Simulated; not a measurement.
```xyz
24
Lattice="3.3711 0.0000 0.0000 0.0000 4.7682 0.0000 0.0000 0.0000 19.7662" Properties=species:S:1:pos:R:3 pbc="T T T"
Cd     0.0000     0.0000    -0.0653
O      0.0000     2.3841    -0.1278
Cd     1.6856     2.3841     1.7064
O      1.6856     0.0000     1.7064
Cd     0.0000     0.0000     3.4780
O      0.0000     2.3841     3.5405
Hf     1.6856     2.3841     5.1038
C      1.6856     0.0000     5.1722
Hf     0.0000     0.0000     6.6929
C      0.0000     2.3841     6.6550
Hf     1.6856     2.3841     8.3516
C      1.6856     0.0000     8.3460
Hf     0.0000     0.0000     9.9624
C      0.0000     2.3841     9.9516
Hf     1.6856     2.3841    11.5894
C      1.6856     0.0000    11.5894
Hf     0.0000     0.0000    13.2165
C      0.0000     2.3841    13.2273
Hf     1.6856     2.3841    14.8273
C      1.6856     0.0000    14.8329
Hf     0.0000     0.0000    16.4860
C      0.0000     2.3841    16.5238
Hf     1.6856     2.3841    18.0751
C      1.6856     0.0000    18.0067
```

These are PBE (plane waves to 420 eV, PAW) values and carry that method's errors. Scalar-relativistic, without spin–orbit coupling. Its k-point mesh 11×8×2, Fermi–Dirac width 0.05 eV.

This cell holds two materials in layers. Name them, and give its main results.

A (110) superlattice of 3 layers of CdO and 9 of HfC (both in the rock salt type), in-plane lattice that of CdO; the cell holds Cd3O3Hf9C9.
* **strain of bulk HfC held on this lattice, in plane and along the normal**: +2.50 %, then -1.13 %
